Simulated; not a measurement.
**Ti with two functionals, 7 layers**

Consider Ti in the hcp (Mg type) structure (space group P6_3/mmc, No. 194; a = 2.9389 Å, c = 4.6500 Å). Axes: x lies along a and z along c of the hexagonal cell.

(Cell as relaxed with PBE.)

Levels (PAW, earlier PAW set): PBE (420 eV, scalar-relativistic without spin-orbit coupling); r2SCAN (500 eV, scalar-relativistic without spin-orbit coupling).

Each level relaxes its own structure.

```csv
base,PBE,r2SCAN
volume per atom,17.39 Å³,17.31 Å³
lattice parameter a,2.939 Å,2.936 Å
band gap,zero,zero
```

Now apply this change: a free-standing slab of 7 layers (7 atoms, 1 a layer) is cut normal to the z axis, with 15 Å of vacuum and the in-plane cell held at bulk.

```json
[
 {"quantity": "shortest interatomic distance", "PBE": "2.747 Å", "r2SCAN": "[?]"},
 {"quantity": "excess energy per area of both faces (slab less bulk energy over the cell's area: twice a surface energy) (uncertain by up to 0.2 J/m²)", "PBE": "3.9 J/m²", "r2SCAN": "[?]"},
 {"quantity": "band gap", "PBE": "zero", "r2SCAN": "[?]"}
]
```

Q: Predict the r2SCAN column.

A: 
- shortest interatomic distance, r2SCAN: 2.743 Å
- excess energy per area of both faces (slab less bulk energy over the cell's area: twice a surface energy) (uncertain by up to 0.2 J/m²), r2SCAN: 4.4 J/m²
- band gap, r2SCAN: zero

PBE's shortest interatomic distance lies 0.004 Å above r2SCAN's (0.1 %); PBE's excess energy per area of both faces lies 0.5 J/m² below r2SCAN's; the two agree on the band gap. Neither level is exact; r2SCAN is the comparison here, not a measurement.

Slab and bulk use different k-meshes, which limits the precision of the excess energy. Whether these cells are dynamically stable was not tested. The final runs are not spin-polarised.
